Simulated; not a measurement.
This concerns the energy of one form of SnS over another. The value is E(A) − E(B), in meV per atom.

A: SnS (Pnma), 8 atoms in the cell, k-point mesh 8×8×4 on the run's own vectors.
```
SnS
1.0
    0.00000     3.99814     0.00000
    0.00000     0.00000     4.26485
   11.14880     0.00000     0.00000
Sn S
4 4
Direct
  0.25000   0.38730   0.61831
  0.75000   0.61270   0.38169
  0.75000   0.88730   0.88169
  0.25000   0.11270   0.11831
  0.25000   0.02523   0.35299
  0.75000   0.97477   0.64701
  0.75000   0.52523   0.14701
  0.25000   0.47477   0.85299
```

B: SnS (rock salt, Fm-3m), 2 atoms in the cell; this is a cell whose start was taken from, or built on, an entry of a structure database, and that this text hasn't matched to a measured one, k-point mesh 10×10×10 on the run's own vectors.
```xyz
2
Lattice="0.0000 2.8864 2.8864 2.8864 0.0000 2.8864 2.8864 2.8864 0.0000" Properties=species:S:1:pos:R:3 pbc="T T T"
Sn     2.8864     2.8864     2.8864
S      0.0000     0.0000     0.0000
```

All numbers come from an electronic-structure code, plane waves with PAW, the program's default PAW set, cutoff 420 eV. The structures are at rest with PBE+D3(BJ); other levels are single points on them. HSE06 runs on coarser k-point meshes, mended by the PBE difference between the two meshes. Neutral cells; Fermi-Dirac smearing of at most 0.05 eV in the solids, energies taken to zero width. The lattices are those relaxed with PBE+D3(BJ), so at other levels the solids can be strained, which adds to the spread. A dispersion term (D3(BJ), or D4 for r2SCAN) was computed beside these levels and is taken off wherever the name lacks it. Nuclei at rest; no vibrational terms. No structure search was made; lower ones may exist. Spin-orbit coupling is left out. No phonons were computed, so the higher form may be unstable once its symmetry is let go.

### Question
Predict the value from HSE06.

### Answer
-88 meV/atom for A less B, so SnS (Pnma) (A) lies lower.

### Question
List the value at the remaining levels and say how far they part.

### Answer
```tsv
Method	value (meV/atom)	less HSE06
PBE+D3(BJ)	-45	43
```

The levels shown span 43 meV/atom, from HSE06 (-88) to PBE+D3(BJ) (-45).
